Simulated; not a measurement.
# InPd, response to strain

The reference is InPd in the CsCl type structure (space group Pm-3m, No. 221; relaxed with 0.1 eV smearing).

```
CELL_PARAMETERS angstrom
      3.30629     0.00000     0.00000
      0.00000     3.30629     0.00000
      0.00000     0.00000     3.30629
ATOMIC_POSITIONS crystal
  In 0.50000 0.50000 0.50000
  Pd 0.00000 0.00000 0.00000
```

Cartesian axes are those of the cell as printed.

Strains are applied to the cell and any free atomic positions relax; under biaxial strain the out-of-plane vector relaxes too.

Method: PBE, PAW, cutoff 420 eV, spin-orbit coupling left out.

Candidates:
(a) biaxial strain −1.00 %, plane normal [001], relaxed out of plane
(b) biaxial strain +0.50 %, plane normal [001], relaxed out of plane
(c) biaxial strain +2.50 %, plane normal [001], relaxed out of plane
(d) biaxial strain −1.50 %, plane normal [001], relaxed out of plane

Order them by out-of-plane strain, highest first.

(d) biaxial strain −1.50 %, plane normal [001], relaxed out of plane (+2.48 %), (a) biaxial strain −1.00 %, plane normal [001], relaxed out of plane (+1.65 %), (b) biaxial strain +0.50 %, plane normal [001], relaxed out of plane (-0.79 %), (c) biaxial strain +2.50 %, plane normal [001], relaxed out of plane (-3.57 %)

No phonon test of stability was made. All final runs are without spin polarisation.
